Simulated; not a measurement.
For Mo3Si (model structure, started from the D03 type, Fm-3m, No. 225, 4 atoms in the cell), PBEsol (PAW) gives:

```
Quantity                     Value
------------------  --------------
lattice constant a         6.140 Å
formation enthalpy  -0.099 eV/atom
```

Problem. What does PBE-D3(BJ) (plane waves, PAW) give for the same quantities?

Solution. 
- lattice constant a: 6.134 Å (decreases by 0.1 %)
- formation enthalpy: -0.110 eV/atom (moves by -0.011 eV/atom)

Changes are worked out from the printed values.

Unless a cell is named, each level is at its own relaxed cell (PBEsol 14.46, PBE-D3(BJ) 14.42 Å³/atom).

The program's density-functional and Hartree–Fock values are scalar-relativistic unless marked +SOC, with PAW data made under PBE.

A model structure was made by putting elements into a prototype or built by hand; it is no filed structure, need not be a known phase, and can be a saddle point held by its symmetry.
